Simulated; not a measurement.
**TlBiS2, response to strain**

Base system: TlBiS$_{2}$ (space group R-3m, No. 166; a = 4.085 Å, c = 21.704 Å (hexagonal axes)). Axes: x lies along a and z along c of the hexagonal cell.

Strains are applied to the cell and any free atomic positions relax; under biaxial strain the out-of-plane vector relaxes too.

Levels (PAW): PBEsol (420 eV, spin-orbit coupling left out); HSE06 (420 eV, without spin-orbit coupling).

Band gaps by level, all at the geometries relaxed with PBEsol:

```tsv
case	PBEsol	HSE06
base	0.16 eV	0.65 eV
biaxial strain +0.98 %, plane normal [001], relaxed out of plane	0.11 eV	0.60 eV
isotropic strain +1.00 %	0.26 eV	0.78 eV
uniaxial strain ε_yy = −0.96 %	0.14 eV	0.63 eV
uniaxial strain ε_zz = +1.00 %	0.23 eV	0.74 eV
```

Single points use the geometry relaxed with PBEsol. With Bi and Tl present, leaving out spin-orbit coupling can change the band edges. Stability against distortions was not tested. A zero or small gap of TlBiS2 can be the functional's error rather than a property of the material.
